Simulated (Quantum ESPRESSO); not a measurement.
## Worked example: self-consistent single point of TiAl₃ (I4/mmm, 4 atoms in the cell) in Quantum ESPRESSO

Level of theory: PBEsol, SSSP 1.1.2 efficiency (PBE) pseudopotentials (plane waves; Quantum ESPRESSO 7.5).

Input as run:

```fortran
&control
  calculation = 'scf'
  prefix = 'scf'
  outdir = './out'
  pseudo_dir = './'
  tprnfor = .true.
  tstress = .true.
/
&system
  ibrav = 0
  nat = 4
  ntyp = 2
  ecutwfc = 50
  ecutrho = 400
  occupations = 'smearing'
  smearing = 'mp'
  degauss = 0.019992
  input_dft = 'pbesol'
/
&electrons
  conv_thr = 1.0e-11
  mixing_beta = 0.3
/
ATOMIC_SPECIES
Ti    47.8670  ti_pbe_v1.4.uspp.F.UPF
Al    26.9815  Al.pbe-n-kjpaw_psl.1.0.0.UPF
CELL_PARAMETERS angstrom
  -1.9076650000     1.9076650000     4.2729650000
   1.9076650000    -1.9076650000     4.2729650000
   1.9076650000     1.9076650000    -4.2729650000
ATOMIC_POSITIONS crystal
Ti    0.0000000000    0.0000000000    0.0000000000
Al    0.5000000000    0.5000000000    0.0000000000
Al    0.7500000000    0.2500000000    0.5000000000
Al    0.2500000000    0.7500000000    0.5000000000
K_POINTS automatic
12 12 12  0 0 0
```

Output (repeated stretches shortened):

```
     file Al.pbe-n-kjpaw_psl.1.0.0.UPF: wavefunction(s)  3S 3P renormalized

     Message from routine setup:
     using ibrav=0 with symmetry is DISCOURAGED, use correct ibrav instead
     G-vector sticks info
     --------------------
     sticks:   dense  smooth     PW     G-vecs:    dense   smooth      PW
     Sum        2627    1311    457                56711    20153    4181

     bravais-lattice index     =            0
     lattice parameter (alat)  =       9.5495  a.u.
     unit-cell volume          =     419.7495 (a.u.)^3
     number of atoms/cell      =            4
     number of atomic types    =            2
     number of electrons       =        21.00
     number of Kohn-Sham states=           15
     kinetic-energy cutoff     =      50.0000  Ry
     charge density cutoff     =     400.0000  Ry
     scf convergence threshold =      1.0E-11
     mixing beta               =       0.3000
     number of iterations used =            8  plain     mixing
     Exchange-correlation= PBESOL
                           (   1   4  10   8   0   0   0)

     crystal axes: (cart. coord. in units of alat)
               a(1) = (  -0.377503   0.377503   0.845567 )
               a(2) = (   0.377503  -0.377503   0.845567 )
               a(3) = (   0.377503   0.377503  -0.845567 )

     reciprocal axes: (cart. coord. in units 2 pi/alat)
               b(1) = (  0.000000  1.324492  0.591320 )
               b(2) = (  1.324492  0.000000  0.591320 )
               b(3) = (  1.324492  1.324492  0.000000 )

     ./ti_pbe_v1.4.uspp.F.UPF
     Pseudo is Ultrasoft + core correction, Zval = 12.0
     Using radial grid of  851 points,  6 beta functions with:
     Q(r) pseudized with  6 coefficients,  rinner =    1.000   1.000   1.000
                                                       1.000   1.000

     ./Al.pbe-n-kjpaw_psl.1.0.0.UPF
     Pseudo is Projector augmented-wave + core cor, Zval =  3.0
     Shape of augmentation charge: PSQ
     Using radial grid of 1135 points,  6 beta functions with:
     Q(r) pseudized with 0 coefficients

     atomic species   valence    mass     pseudopotential
     Ti               12.00    47.86700     Ti( 1.00)
     Al                3.00    26.98150     Al( 1.00)

     16 Sym. Ops., with inversion, found

   Cartesian axes

     site n.     atom                  positions (alat units)
         1        Ti     tau(   1) = (   0.0000000   0.0000000   0.0000000  )
         2        Al     tau(   2) = (   0.0000000   0.0000000   0.8455665  )
         3        Al     tau(   3) = (   0.0000000   0.3775031   0.4227833  )
         4        Al     tau(   4) = (   0.3775031   0.0000000   0.4227833  )

     number of k points=   163  Methfessel-Paxton smearing, width (Ry)=  0.0200

     Number of k-points >= 100: set verbosity='high' to print them.

     Dense  grid:    56711 G-vectors     FFT dimensions: (  64,  64,  64)

     Smooth grid:    20153 G-vectors     FFT dimensions: (  45,  45,  45)

     Initial potential from superposition of free atoms

     starting charge      19.9931, renormalised to      21.0000

     negative rho (up, down):  1.228E-03 0.000E+00

     Self-consistent Calculation

     iteration #  1     ecut=    50.00 Ry     beta= 0.30
     Davidson diagonalization with overlap
     ethr =  1.00E-02,  avg # of iterations =  3.3

     Threshold (ethr) on eigenvalues was too large:
     Diagonalizing with lowered threshold

     Davidson diagonalization with overlap
     ethr =  6.20E-04,  avg # of iterations =  2.7

     negative rho (up, down):  1.182E-03 0.000E+00

     total energy              =    -234.82250983 Ry
     estimated scf accuracy    <       0.14886444 Ry

     iteration #  2     ecut=    50.00 Ry     beta= 0.30
     Davidson diagonalization with overlap
     ethr =  7.09E-04,  avg # of iterations =  2.3

     negative rho (up, down):  9.169E-04 0.000E+00

     total energy              =    -234.83150049 Ry
     estimated scf accuracy    <       0.04014338 Ry

     iteration #  3     ecut=    50.00 Ry     beta= 0.30
     Davidson diagonalization with overlap
     ethr =  1.91E-04,  avg # of iterations =  2.3

     negative rho (up, down):  7.515E-04 0.000E+00

     total energy              =    -234.82960687 Ry
     estimated scf accuracy    <       0.01103003 Ry

   [... 11 blocks of this kind left out ...]

     iteration # 15     ecut=    50.00 Ry     beta= 0.30
     Davidson diagonalization with overlap
     ethr =  3.42E-12,  avg # of iterations =  3.2

     negative rho (up, down):  6.260E-04 0.000E+00

     total energy              =    -234.83149005 Ry
     estimated scf accuracy    <          2.3E-10 Ry

     iteration # 16     ecut=    50.00 Ry     beta= 0.30
     Davidson diagonalization with overlap
     ethr =  1.11E-12,  avg # of iterations =  3.2

     negative rho (up, down):  6.260E-04 0.000E+00

     End of self-consistent calculation

     Number of k-points >= 100: set verbosity='high' to print the bands.

     the Fermi energy is     9.6666 ev

!    total energy              =    -234.83149005 Ry
     estimated scf accuracy    <          3.2E-13 Ry
     smearing contrib. (-TS)   =       0.00019151 Ry
     internal energy E=F+TS    =    -234.83168155 Ry

     The total energy is F=E-TS. E is the sum of the following terms:
     one-electron contribution =     -59.97267324 Ry
     hartree contribution      =      37.96684288 Ry
     xc contribution           =     -25.75241482 Ry
     ewald contribution        =     -85.80913600 Ry
     one-center paw contrib.   =    -101.26430037 Ry

     convergence has been achieved in  16 iterations

     negative rho (up, down):  6.260E-04 0.000E+00

     Forces acting on atoms (cartesian axes, Ry/au):

     atom    1 type  1   force =     0.00000000    0.00000000    0.00000000
   [... zero for the other atoms too ...]

     Total force =     0.000000     Total SCF correction =     0.000000

     negative rho (up, down):  6.260E-04 0.000E+00
          total   stress  (Ry/bohr**3)                   (kbar)     P=        2.30
   0.00001315   0.00000000   0.00000000            1.93        0.00        0.00
  -0.00000000   0.00001315  -0.00000000           -0.00        1.93       -0.00
   0.00000000  -0.00000000   0.00002064            0.00       -0.00        3.04

   JOB DONE.
```

The run converged in 16 iterations.

The starting cell comes from a database of computed structures (which also holds hypothetical and non-ambient phases and stackings), without a prior relaxation at this level. Its lattice was rescaled by a random factor within 2.5 % of one. Spin polarisation is off.

Cost on one core of a shared machine: roughly 4 min.
